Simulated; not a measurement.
Substrate model: Si(100) 2x1 dimer surface, one row of 4 dimers, 5 layers, bottom layer H-capped and fixed, every top atom capped by H; cell 7.7 x 15.3 Å; two neighbouring H replaced by NH2; about 5 Å thick over the host's atoms, 24 atoms held; the lower dihydride is canted and the layers over it are shifted sideways by a few tenths of an Å, alike in all states. Computed with PBE-D3(BJ) (plane waves to 420 eV, PAW). k mesh 2 x 1 x 1. The slab states were run without spin polarisation. No spin-orbit coupling. Results hold for this slab, coverage and mesh. Energies are static: no zero-point or thermal part. Each state was relaxed from one prepared geometry.

One TMI a cell is brought to Si(100)-2x1:H with two NH2. Relaxed result near the molecule:

| atom | x (Å) | y (Å) | z (Å) |
|---|---|---|---|
| H(60) | 1.170 | 12.191 | 9.013 |
| H(61) | 4.572 | 12.200 | 9.018 |
| N(62) | 4.400 | 8.052 | 9.327 |
| H(63) | 5.032 | 7.267 | 9.500 |
| H(64) | 3.498 | 7.811 | 9.770 |
| N(65) | 8.882 | 8.092 | 9.286 |
| H(66) | 8.276 | 7.316 | 9.540 |
| H(67) | 8.637 | 8.916 | 9.832 |
| In(a0) | 5.149 | 9.604 | 11.079 |
| C(a1) | 3.161 | 10.468 | 11.408 |
| H(a2) | 2.486 | 9.726 | 11.855 |
| H(a3) | 3.212 | 11.334 | 12.082 |
| H(a4) | 2.733 | 10.814 | 10.458 |
| C(a5) | 6.749 | 10.757 | 10.111 |
| H(a6) | 6.530 | 11.831 | 10.102 |
| H(a7) | 7.701 | 10.617 | 10.643 |
| H(a8) | 6.874 | 10.433 | 9.068 |
| C(a9) | 5.847 | 7.904 | 12.292 |
| H(a10) | 6.262 | 8.254 | 13.247 |
| H(a11) | 5.032 | 7.204 | 12.517 |
| H(a12) | 6.644 | 7.354 | 11.772 |

### Question
What is the adsorption energy against the free TMI and the slab before, and how much of it is dispersion?

### Answer
-0.84 eV (negative: bound); the D3 term gives -0.61 eV of it. Bonds to the surface: N(62)-In(a0) 2.46 Å.

Here TMI is trimethylindium.
